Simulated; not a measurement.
Take YN in the rock salt structure (space group Fm-3m, No. 225; a = 4.8198 Å) as the base. Axes: x, y, z lie along the cube axes.

All numbers come from LDA (PAW, spin-orbit coupling left out).

Base values:

Shortest interatomic distance: 4.554 bohr
Band gap: zero

The change: tensor shear ε_xy = +1.43 % (engineering shear γ = 0.0286); the atoms relax in the strained cell.

Question: Estimate the effect on the energy relative to the base.

Answer: The energy grows by 4.6 meV/atom.

Question: How does this affect the shortest interatomic distance?

Answer: The shortest interatomic distance stays 4.554 bohr.

Question: How does this affect the band gap?

Answer: The band gap stays zero.

The mesh was chosen for an insulator and is coarse for the gapless case. Whether these cells are dynamically stable was not tested. All final runs are without spin polarisation. Gaps under 0.05 eV, about the width of the smearing, are given as zero. A zero or small gap of YN can be the functional's error rather than a property of the material.
